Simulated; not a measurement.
**How the formation enthalpy of GaAsO4 (P3₁21, No. 152) moves with the method**

No measured value is used here.

```
level (code)     value (eV/atom)
---------------  ---------------
LDA              -1.744
PBE              -1.470
PBEsol           -1.530
r²SCAN           -1.649
```

LDA, PBE, PBEsol, r²SCAN: the relaxation could not lower the start's symmetry, so the cell can be a saddle point above a distorted one. Each level is taken at its own relaxed cell. The program's density-functional and Hartree–Fock values are scalar-relativistic unless marked +SOC, with PAW data made under PBE.

The program is a code for electronic structure.
